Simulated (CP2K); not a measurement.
Converging the cutoff of the density grid: GaSb (R3m, 2 atoms in the cell)

```
CELL_PARAMETERS angstrom
      4.33492     0.00000     0.00000
      2.16746     3.75415     0.00000
      2.16746     1.25138     3.53945
ATOMIC_POSITIONS crystal
  Ga 0.00471 0.00471 0.00471
  Sb 0.25000 0.25000 0.25000
```

Method: PBEsol, GPW, DZVP-MOLOPT-SR-GTH basis, GTH-PBE potentials (GTH_POTENTIALS) (CP2K).

Base settings: CUTOFF = 600 Ry; REL_CUTOFF = 40 Ry; SMEAR/METHOD = FERMI_DIRAC; ELECTRONIC_TEMPERATURE = 232.09 K; KPOINTS/SCHEME = MONKHORST-PACK 3 3 3; XC_FUNCTIONAL = PBE:PBESOL; Ga/BASIS_SET = DZVP-MOLOPT-SR-GTH-q13; Ga/POTENTIAL = GTH-PBE-q13; Sb/BASIS_SET = DZVP-MOLOPT-SR-GTH-q5; Sb/POTENTIAL = GTH-PBE-q5.

The second cell is the first with its lattice scaled by 0.98.

The mesh stays at the base's, so the ladder's end is converged at best in this setting alone.

Only quantities that move along the ladder and can be compared are tabulated.

The starting cell has typed, rounded lattice constants, without a prior relaxation at this level. Its lattice was rescaled by up to half a per cent. One atom was moved a little off its site on purpose. Values carry the incompleteness of an atom-centred basis. The potentials were made for another functional than the one used. In the base run, with a pressure of about 3 GPa the cell is away from its equilibrium volume at this level. The run gives no clean gap (levels at the Fermi energy touch, overlap or are partly filled at this smearing), which alone does not show that the compound is a metal. Without a gap this mesh is coarse (it stands for a supercell whose shortest vector is 13 Å).

Steps (CUTOFF): 330 Ry; 360 Ry; 420 Ry; 480 Ry; 540 Ry; 600 Ry; 660 Ry; 720 Ry; 810 Ry; 900 Ry; 1050 Ry; 1200 Ry; 1440 Ry.

**Question.** What is the coarsest CUTOFF that holds the pressure within 1 GPa of the last step, with all finer ones?

**Answer.** 360 Ry; the step before is off by 1.1 GPa.

**Question.** What is the coarsest CUTOFF that holds the free energy within 5 meV/atom of the last step, with all finer ones?

**Answer.** 360 Ry; the step before is off by 41 meV/atom.

**Question.** What is the coarsest CUTOFF that holds the forces within 0.005 eV/Å of the last step, with all finer ones?

**Answer.** 1050 Ry; the step before is off by 0.011 eV/Å.

| CUTOFF | free energy less the last step's (meV/atom) | energy of the compressed cell less the first (meV/atom) | pressure (GPa) | largest difference of a force vector from the last step's (eV/Å) |
|---|---|---|---|---|
| 330 Ry | -40.64 | 58.70 | 4.49 | 0.074 |
| 360 Ry | -4.22 | 49.52 | 3.67 | 0.053 |
| 420 Ry | -4.19 | 49.61 | 3.67 | 0.053 |
| 480 Ry | 0.37 | 47.08 | 3.38 | 0.036 |
| 540 Ry | 0.21 | 47.24 | 3.37 | 0.020 |
| 600 Ry | 0.20 | 47.00 | 3.37 | 0.020 |
| 660 Ry | 0.03 | 47.03 | 3.37 | 0.019 |
| 720 Ry | 0.04 | 47.01 | 3.37 | 0.019 |
| 810 Ry | 0.02 | 47.03 | 3.37 | 0.019 |
| 900 Ry | -0.02 | 47.05 | 3.37 | 0.011 |
| 1050 Ry | -0.05 | 47.01 | 3.37 | 0.003 |
| 1200 Ry | -0.01 | 47.00 | 3.37 | 0.001 |
| 1440 Ry | 0.00 | 47.03 | 3.37 | 0.000 |

Two neighbours can agree and both be off: 360 Ry and 420 Ry differ by 0.03 meV/atom in the free energy, yet lie about 4.2 meV/atom from the last step.

Left out of this page: 4 runs of the series unsound by tests on forces, stress, charge or solver warnings.
